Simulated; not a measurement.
Worked example: self-consistent single point of Ge (Fd-3m, 2 atoms in the cell) in the unnamed code.

Method: PBEsol, PAW files made with PBE (plane waves; the unnamed code).

```
CELL_PARAMETERS angstrom
      0.00000     2.85107     2.85107
      2.85107     0.00000     2.85107
      2.85107     2.85107     0.00000
ATOMIC_POSITIONS crystal
  Ge 0.00000 0.00000 0.00000
  Ge 0.25000 0.25000 0.25000
```

Reference input (self-consistent single point, DFT, PBE, plane waves, PAW files): basis.ecutwfc = 30.9 Ry; kpoints.mp_grid.grid = 5 5 5; hamiltonian.xc = pbe; hamiltonian.pseudopotentials = {kind: paw} (an earlier, softer set of the program's PAW files); scf.occupations.method = fermi_dirac; scf.occupations.width = 0.0007 Ry. This run's input differs from it in these lines:

Unnamed-code input:
```diff
@@ -14,3 +14,3 @@
 hamiltonian:
-  xc: pbe
+  xc: pbesol
   pseudopotentials: { paw: { folder: ./paw }, kind: paw }
```

Output, abridged:

```
SCF iter   1: F=—  HF=-8506.974980 eV  |F-HF|=—  |Δ(HF+E_count)|=         —  Δρ=3.53e-2  dr2=4.66e-1  ethr=3.10e-3  ⟨swp⟩=6.0  Hψ=806  notcnv=0
all-band conjugate gradients solve this SCF's bands
preconditioner: auto → none
SCF iter   2: F=—  HF=-8506.907428 eV  |F-HF|=—  |Δ(HF+E_count)|=   6.76e-2  Δρ=1.70e-2  dr2=8.93e-2  ethr=1.66e-3  ⟨swp⟩=2.0  Hψ=293  notcnv=0
   [... lines left out ...]
SCF iter   5: F=—  HF=-8506.900329 eV  |F-HF|=—  |Δ(HF+E_count)|=   2.14e-5  Δρ=1.25e-4  dr2=4.96e-6  ethr=4.83e-8  ⟨swp⟩=2.0  Hψ=327  notcnv=0
SCF iter   6: F=—  HF=-8506.900323 eV  |F-HF|=—  |Δ(HF+E_count)|=   6.01e-6  Δρ=5.86e-5  dr2=1.12e-6  ethr=1.77e-8  ⟨swp⟩=2.0  Hψ=288  notcnv=0
SCF iter   7: F=—  HF=-8506.900321 eV  |F-HF|=—  |Δ(HF+E_count)|=   1.51e-6  Δρ=1.37e-5  dr2=5.06e-8  ethr=3.57e-10  ⟨swp⟩=3.0  Hψ=708  notcnv=0
SCF iter   8: F=-8506.900321 eV  HF=-8506.900321 eV  |F-HF|=2.07e-9  |Δ(HF+E_count)|=   7.63e-8  Δρ=1.48e-6  dr2=5.71e-10  ethr=1.81e-10  ⟨swp⟩=3.9  Hψ=591  notcnv=0
SCF 1 converged in 8 iterations: F = -8506.900321 eV  dr2 = 5.71e-10
Free energy (F): -8506.900321 eV
Internal energy: -8506.900030 eV  (E = F + TS)
E sigma→0 (E₀):  -8506.900175 eV
Entropy (-TS):   -0.000291 eV (-0.146 meV/atom)
Fermi energy:    8.132504 eV
--- Forces (eV/Å), atoms counted from 1 ---
  atom   1  Ge     0.00000000    -0.00000000     0.00000000
  atom   2  Ge     0.00000000    -0.00000000     0.00000000
--- Stress (GPa, compression-positive) ---
       -0.642830      -0.000000       0.000000
       -0.000000      -0.642830      -0.000000
        0.000000      -0.000000      -0.642830
  P = ⅓ Tr σ = -0.6428 GPa (-6.428 kbar)
  The stress holds the Pulay correction. Without it, at fixed plane waves, as pw.x and ABINIT print it: P = -0.6688 GPa
```

The run converged in 8 iterations. Against the reference run the pressure goes from 2.27 to -0.64 GPa.

The starting cell has typed, rounded lattice constants, without a prior relaxation at this level. Its lattice was rescaled by a random factor within 2.5 % of one. The unnamed code's pressure includes its estimate of the finite-basis (Pulay) stress.
